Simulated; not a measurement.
Take GaCuSe2 in the chalcopyrite structure (space group I-42d, No. 122) as the base.

```
CELL_PARAMETERS angstrom
     -2.83588     2.83588     5.63132
      2.83588    -2.83588     5.63132
      2.83588     2.83588    -5.63132
ATOMIC_POSITIONS crystal
  Ga 0.50000 0.50000 0.00000
  Ga 0.25000 0.75000 0.50000
  Cu 0.00000 0.00000 0.00000
  Cu 0.75000 0.25000 0.50000
  Se 0.87500 0.88122 0.50622
  Se 0.11878 0.62500 0.99378
  Se 0.37500 0.36878 0.49378
  Se 0.63122 0.12500 0.00622
```

Cartesian axes are those of the cell as printed.

The values are results of PBE, scalar-relativistic without spin-orbit coupling, not measurements.

Base values:

The shortest interatomic distance is 2.430 Å and the pressure comes out as 0.0 GPa.

Modification: uniaxial strain ε_xx = +2.25 %, all other strain components held at zero, atoms relaxed at fixed cell.

Problem. Estimate the effect on the shortest interatomic distance, energy relative to the base and pressure.

Solution. The shortest interatomic distance rises by 0.020 Å to 2.450 Å; the energy goes up by 3.0 meV/atom; the pressure (mean of the normal stresses, compression positive) goes from zero to -1.3 GPa.

No phonon test of stability was made. All final runs are without spin polarisation.
